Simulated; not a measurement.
**(GaSb)11/(InSb)1 zinc blende (001) superlattice on InSb**

A (001) superlattice of 11 double layers of GaSb and 1 of InSb (both in the zinc blende type), in-plane lattice that of InSb; the cell holds Ga11Sb12In1. It is a hypothetical, defect-free cell: a real GaSb film this thick would relax so large a strain through dislocations.

The numbers are results of PBE (plane waves to 420 eV, PAW), not measurements. No spin–orbit coupling; with elements this heavy it can move edges by tenths of an eV. Its k-point mesh 7×7×1, Fermi–Dirac width 0.01 eV.

- period = 35.32 Å
- in-plane lattice vector = 4.696 Å
- strain of bulk GaSb held on this lattice, in plane and along the normal = +6.87 %, then -6.30 %
- PBE gap of the superlattice over the mesh and a few points off it = 0.12 eV (an upper limit: the mesh alone gives 0.33 eV, and between the sampled points the gap may be smaller or closed)

```xyz
24
Lattice="4.6965 0.0000 0.0000 0.0000 4.6965 0.0000 0.0000 0.0000 35.3217" Properties=species:S:1:pos:R:3 pbc="T T T"
Ga     0.0000     0.0000     0.0184
Sb     2.3482     0.0000     1.4777
Ga     2.3482     2.3482     2.9337
Sb     0.0000     2.3482     4.3905
Ga     0.0000     0.0000     5.8455
Sb     2.3482     0.0000     7.3006
Ga     2.3482     2.3482     8.7554
Sb     0.0000     2.3482    10.2102
Ga     0.0000     0.0000    11.6650
Sb     2.3482     0.0000    13.1199
Ga     2.3482     2.3482    14.5747
Sb     0.0000     2.3482    16.0295
Ga     0.0000     0.0000    17.4843
Sb     2.3482     0.0000    18.9391
Ga     2.3482     2.3482    20.3940
Sb     0.0000     2.3482    21.8488
Ga     0.0000     0.0000    23.3039
Sb     2.3482     0.0000    24.7588
Ga     2.3482     2.3482    26.2157
Sb     0.0000     2.3482    27.6717
Ga     0.0000     0.0000    29.1310
Sb     2.3482     0.0000    30.5798
In     2.3482     2.3482    32.2355
Sb     0.0000     2.3482    33.8912
```
